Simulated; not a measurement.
**ZnO: response to strain**

Consider ZnO in the wurtzite structure (space group P6_3mc, No. 186).

```yaml
crystal:
  lattice:
    - [3.27948, 0.00000, 0.00000]
    - [-1.63974, 2.84011, 0.00000]
    - [0.00000, 0.00000, 5.29371]
  atoms:
    - { symbol: Zn, position: [0.33333, 0.66667, 0.00146] }
    - { symbol: Zn, position: [0.66667, 0.33333, 0.50146] }
    - { symbol: O, position: [0.33333, 0.66667, 0.38054] }
    - { symbol: O, position: [0.66667, 0.33333, 0.88054] }
```

Cartesian axes are those of the cell as printed.

Strains are applied to the cell and any free atomic positions relax.

Computed with plane-wave PAW DFT at the PBE level (unnamed code 420 eV), spin-orbit coupling left out.

Notes on the quantities. pressure: mean of the normal stresses, compression positive.

```csv
change,pressure,band gap,volume per atom
base,0.00 GPa,0.74 eV,12.33 Å³
uniaxial strain ε_xx = +0.60 %,___,0.73 eV,12.40 Å³
uniaxial strain ε_xx = +1.20 %,-1.51 GPa,0.72 eV,12.47 Å³
uniaxial strain ε_xx = +1.80 %,-2.24 GPa,0.71 eV,12.55 Å³
uniaxial strain ε_xx = +2.40 %,-2.95 GPa,___,12.62 Å³
uniaxial strain ε_xx = +3.00 %,-3.65 GPa,0.68 eV,12.70 Å³
```

Q: What belongs in the blanks?

A: 
- uniaxial strain ε_xx = +0.60 %, pressure: -0.76 GPa
- uniaxial strain ε_xx = +2.40 %, band gap: 0.69 eV

Stability against distortions was not tested.
